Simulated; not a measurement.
Base system: MgTe in the wurtzite structure (space group P6_3mc, No. 186; a = 4.6085 Å, c = 7.5007 Å).

One thing is altered: an isotropic linear strain of +1.34 %, atoms relaxed at fixed cell.

Levels (PAW): PBE (420 eV, spin-orbit coupling left out); r2SCAN (500 eV, no spin-orbit coupling); HSE06 (420 eV, spin-orbit coupling left out); PBE+SOC (420 eV, with spin-orbit coupling).

At the geometry relaxed with PBE, these levels gave the following band gaps, in shuffled order: (a) 2.87 eV, (b) 1.94 eV, (c) 3.03 eV, (d) 2.20 eV.

Task: Match each gap to its level.

Result: (a) r2SCAN; (b) PBE+SOC; (c) HSE06; (d) PBE.

Higher levels are single points at the geometry relaxed with the first level. HSE06 gaps are upper bounds (no full band path). The spin-orbit shifts are approximate. With Te present, leaving out spin-orbit coupling can shift gaps and masses markedly. Relaxations keep the symmetry of their start, so a distortion to a lower symmetry or another phase is not found.
